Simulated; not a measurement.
A set of cells, compared by their work function (top / bottom face where they differ).

Cell A: a slab of Al (fcc, Fm-3m) cut along (111), 3 atoms, hexagonal cell of 2.86 Å (7.1 Å²), symmetry P-3m1 within 0.02 Å, 4.7 Å thick under 16 Å of vacuum, in-plane vectors held at the crystal's; planes from bottom to top: Al × 3; all atoms within 0.5 Å of the crystal's sites, in a cell too small to show a reconstruction; spin state with PBE: run without spin, k-point mesh 18×18×1.
```
Al
1.0
    2.85750     0.00000     0.00000
    1.42875     2.47466     0.00000
    0.00000     0.00000    20.66627
Al
3
Direct
  0.33333   0.33333   0.38710
  0.66667   0.66667   0.50000
  0.00000   0.00000   0.61290
```

Cell B: a slab of Al (fcc, Fm-3m) cut along (111), 7 atoms, hexagonal cell of 2.86 Å (7.1 Å²), symmetry P-3m1 within 0.02 Å, 14.0 Å thick under 16 Å of vacuum, in-plane vectors held at the crystal's; planes from bottom to top: Al × 7; all atoms within 0.5 Å of the crystal's sites, in a cell too small to show a reconstruction; spin state with PBE: run without spin, k-point mesh 18×18×1.
```xyz
7
Lattice="2.8575 0.0000 0.0000 1.4287 2.4747 0.0000 0.0000 0.0000 29.9988" Properties=species:S:1:pos:R:3 pbc="T T T"
Al     0.0000     0.0000     7.9988
Al     1.4287     0.8249    10.3492
Al     2.8575     1.6498    12.6629
Al     0.0000     0.0000    14.9994
Al     1.4287     0.8249    17.3359
Al     2.8575     1.6498    19.6497
Al     0.0000     0.0000    22.0000
```

Cell C: a slab of Al (fcc, Fm-3m) cut along (111), 18 atoms, hexagonal cell of 2.86 Å (7.1 Å²), symmetry P-3m1 within 0.02 Å, 39.7 Å thick under 16 Å of vacuum, in-plane vectors held at the crystal's; planes from bottom to top: Al × 18; all atoms within 0.5 Å of the crystal's sites, in a cell too small to show a reconstruction; spin state with PBE: run without spin, k-point mesh 18×18×1.
```yaml
crystal:
  lattice:
    - [2.85750, 0.00000, 0.00000]
    - [1.42875, 2.47466, 0.00000]
    - [0.00000, 0.00000, 55.66332]
  atoms:
    - { symbol: Al, position: [0.33333, 0.33333, 0.14372] }
    - { symbol: Al, position: [0.66667, 0.66667, 0.18608] }
    - { symbol: Al, position: [0.00000, 0.00000, 0.22783] }
    - { symbol: Al, position: [0.33333, 0.33333, 0.26982] }
    - { symbol: Al, position: [0.66667, 0.66667, 0.31172] }
    - { symbol: Al, position: [0.00000, 0.00000, 0.35352] }
    - { symbol: Al, position: [0.33333, 0.33333, 0.39537] }
    - { symbol: Al, position: [0.66667, 0.66667, 0.43721] }
    - { symbol: Al, position: [0.00000, 0.00000, 0.47904] }
    - { symbol: Al, position: [0.33333, 0.33333, 0.52096] }
    - { symbol: Al, position: [0.66667, 0.66667, 0.56279] }
    - { symbol: Al, position: [0.00000, 0.00000, 0.60463] }
    - { symbol: Al, position: [0.33333, 0.33333, 0.64648] }
    - { symbol: Al, position: [0.66667, 0.66667, 0.68828] }
    - { symbol: Al, position: [0.00000, 0.00000, 0.73018] }
    - { symbol: Al, position: [0.33333, 0.33333, 0.77217] }
    - { symbol: Al, position: [0.66667, 0.66667, 0.81392] }
    - { symbol: Al, position: [0.00000, 0.00000, 0.85628] }
```

All numbers come from an electronic-structure code, plane waves with PAW, the program's default PAW set, cutoff 420 eV. The structures are at rest with PBE, within the held lattices. Neutral cells; Fermi-Dirac smearing of at most 0.10 eV in the solids, energies taken to zero width. Cells are local rest points, mostly with their start's symmetry. No correction for cell size. A dispersion term ran beside these levels; it doesn't touch the electrons. Vacuum level less Fermi level; the slabs are metallic.

### Question
Give the work function (top / bottom face where they differ) (eV) at the level PBE, cell by cell.

### Answer
```
system   PBE
------  ----
A       3.86
B       4.04
C       4.05
```

With PBE the top face's value is lowest for A and highest for C.
